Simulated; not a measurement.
## A computed series for CaS: response to strain

Consider CaS in the rock salt structure (space group Fm-3m, No. 225; a = 5.712 Å). Axes: x, y, z lie along the cube axes.

Strains are applied to the cell and any free atomic positions relax.

Computed with PBE, without spin-orbit coupling.

```tsv
variant	smallest direct gap	electron mass	band gap
base	3.18 eV	1.4 mₑ along k, 0.31 mₑ across (at X)	2.38 eV
tensor shear ε_xy = +0.29 %	3.16 eV	1.4 mₑ along k, 0.31 mₑ across (at X)	2.37 eV
tensor shear ε_xy = +1.71 %	3.05 eV	1.4 mₑ along k, 0.31 mₑ across (at X)	2.29 eV
tensor shear ε_xy = +2.00 %	3.02 eV	1.4 mₑ along k, 0.31 mₑ across (at X)	2.27 eV
tensor shear ε_xy = +0.57 %	3.14 eV	1.4 mₑ along k, 0.31 mₑ across (at X)	2.35 eV
tensor shear ε_xy = +1.43 %	3.07 eV	1.4 mₑ along k, 0.31 mₑ across (at X)	2.30 eV
tensor shear ε_xy = +0.86 %	3.12 eV	1.4 mₑ along k, 0.32 mₑ across (at X)	2.34 eV
tensor shear ε_xy = +1.14 %	3.09 eV	1.4 mₑ along k, 0.32 mₑ across (at X)	2.32 eV
```

Masses are band curvatures over ±0.01 Å⁻¹ around the edge. Along k means along the line from Γ to the band edge. Stability against distortions was not tested.
